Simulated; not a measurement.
Starting structure for the (111) surface of polar orthorhombic HfO2 (a metastable polymorph) in its 1x1 cell (cut with top plane O, bottom plane 2 O), relaxed from an ideal cut (the real face may reconstruct), with unlike faces, outermost plane spacing 0.28 Å in the ideal cut, from a spin-polarised start.

```xyz
48
Lattice="7.1915 0.0000 0.0000 3.5730 6.3995 0.0000 0.0000 0.0000 27.5000" Properties=species:S:1:pos:R:3 pbc="T T T"
O      4.7216     2.7078     8.2015
O      1.6204     2.1394     8.2560
O      7.2686     5.3073     8.6011
Hf     3.4936     1.1382     9.0262
Hf     5.3966     4.4038     9.1232
Hf     8.8758     4.0524     9.2201
O      3.3954     5.1699     9.2901
Hf     7.2058     0.9185     9.3171
O      7.0027     2.9673     9.8669
O      1.8863     0.1001     9.9645
O      5.2047     0.7913    10.0908
O      2.9124     2.7072    10.3752
O      8.2947     4.7281    11.1759
O      5.1935     4.1597    11.2304
O      7.2686     0.9281    11.5755
Hf     7.0666     3.1585    12.0006
Hf     5.3966     0.0246    12.0976
Hf     5.2574     6.0727    12.1946
O      3.3954     0.7907    12.2645
Hf     3.5873     2.9388    12.2916
O      3.3842     4.9876    12.8414
O      5.4593     2.1204    12.9390
O      1.5862     2.8116    13.0653
O      6.4854     4.7275    13.3496
O      1.1031     0.3488    14.1504
O      8.7665     6.1800    14.2049
O      3.6501     2.9484    14.5500
Hf     3.4481     5.1788    14.9751
Hf     1.7781     2.0449    15.0721
Hf     5.2574     1.6935    15.1690
O      6.9685     2.8110    15.2390
Hf     7.1604     4.9591    15.2660
O      3.3842     0.6084    15.8159
O      9.0324     4.1407    15.9134
O      5.1592     4.8319    16.0397
O      6.4854     0.3483    16.3241
O      4.6762     2.3691    17.1248
O      1.5750     1.8008    17.1793
O      7.2231     4.9687    17.5244
Hf     3.4481     0.7996    17.9495
Hf     5.3511     4.0652    18.0465
Hf     8.8304     3.7138    18.1435
O      3.3500     4.8313    18.2134
Hf     7.1604     0.5799    18.2405
O      6.9573     2.6287    18.7903
O      5.4139     6.1610    18.8879
O      5.1592     0.4526    19.0142
O      2.8669     2.3686    19.2985
```

Calculation: PBE (plane waves to 420 eV, PAW).

Set-up: 48 atoms, Hf16O32, 11.1 Å thick at the start; mesh 4x4x1; 0.025 eV smearing; dipole correction on; all atoms relaxed; no symmetry held; spin-polarised from one start with parallel moments (other orders not tried), no spin-orbit, no U.

Task: Which atoms move most when this structure relaxes, how far, and what energy is gained?

Result: the energy falls by 3.53 eV. The run ends with a moment of 0.0 μB a cell. Moves over a fifth of the largest (Å, atoms counted from 1):

```
atom     Δx     Δy     Δz
----  -----  -----  -----
O7    -0.04   0.11  -0.44
O3    -0.11  -0.24  -0.24
Hf4    0.00   0.25   0.09
Hf40   0.00   0.05   0.24
Hf42  -0.03  -0.18   0.03
O45   -0.06   0.15   0.03
Hf8    0.11  -0.01   0.12
Hf44  -0.14  -0.02   0.07
Hf6   -0.13   0.05  -0.01
O11    0.03  -0.07  -0.11
Hf30   0.01   0.02   0.13
O12    0.04   0.12   0.02
Hf32   0.05   0.04   0.10
O46   -0.10  -0.02  -0.04
O1    -0.09   0.04  -0.01
O15    0.03  -0.06  -0.07
Hf16   0.03   0.03   0.09
O19    0.03   0.01  -0.09
O31    0.02  -0.01  -0.09
O22    0.03  -0.02  -0.09
Hf41   0.02   0.09   0.00
O47    0.03  -0.08   0.03
```

Path of the relaxation:

| step | E − E_final (eV) | largest force component (eV/Å) |
|---|---|---|
| 1 | 3.527 | 3.468 |
| 3 | 0.840 | 2.582 |
| 4 | 0.162 | 0.470 |
| 7 | 0.026 | 0.226 |
| 8 | 0.005 | 0.104 |
| 10 | 0.001 | 0.064 |
| 11 | 0.000 | 0.045 |
| 15 | 0.000 | 0.004 |
